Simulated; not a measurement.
Start from MoS$_{2}$ (space group P6_3/mmc, No. 194; a = 3.1493 Å, c = 12.0895 Å; layered, stacked along the Cartesian z axis). Axes: x lies along a and z along c of the hexagonal cell.

Computed with plane-wave PAW DFT at the PBE-D3(BJ) level (unnamed code 420 eV), no SOC.

It is then changed as follows: tensor shear ε_xz = +1.33 % (engineering shear γ = 0.0266), atoms relaxed at fixed cell.

Task: Predict the stress tensor and what it implies for the stiffness.

Result: Stress of the strained cell less that of the base (GPa, compression positive):
```
   0.00    0.00   -0.52
   0.00    0.05    0.00
  -0.52    0.00    0.10
```

Then −Δσ/γ with γ = 2ε = 0.0266 gives secant stiffness values (nonlinear terms included at this strain): C55 ≈ 20 GPa.

Whether these cells are dynamically stable was not tested.
